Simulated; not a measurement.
**PbO, response to strain**

Consider PbO (space group P4/nmm, No. 129; a = 4.0342 Å, c = 4.9937 Å; layered, stacked along the Cartesian z axis). Axes: x, y, z lie along a, b, c of the conventional cell.

Strains are applied to the cell and any free atomic positions relax.

Level of theory: PBE-D3(BJ) (plane waves to 420 eV, PAW, spin-orbit coupling left out).

Notes on the quantities. band gap: an upper bound: an edge found on the path is not a true extremum; the base alone.

| change | band gap | volume per atom | largest internal atomic displacement |
|---|---|---|---|
| base | 1.27 eV | 20.32 Å³ | – |
| uniaxial strain ε_zz = +0.60 % | 1.29 eV | 20.44 Å³ | – |
| uniaxial strain ε_zz = +1.80 % | 1.33 eV | 20.68 Å³ | 0.019 Å |
| uniaxial strain ε_zz = +2.40 % | 1.35 eV | 20.81 Å³ | 0.025 Å |
| uniaxial strain ε_zz = +3.00 % | 1.38 eV | 20.93 Å³ | (withheld) |

Problem. Fill in the withheld entries from the trend.

Solution. 
- uniaxial strain ε_zz = +3.00 %, largest internal atomic displacement: 0.031 Å

With Pb present, leaving out spin-orbit coupling can change the band edges. Stability against distortions was not tested. The program warned that a D3 coordination switch lies within reach, so dispersion energies are less smooth here.

The program is a quantum-chemistry and plane-wave code.
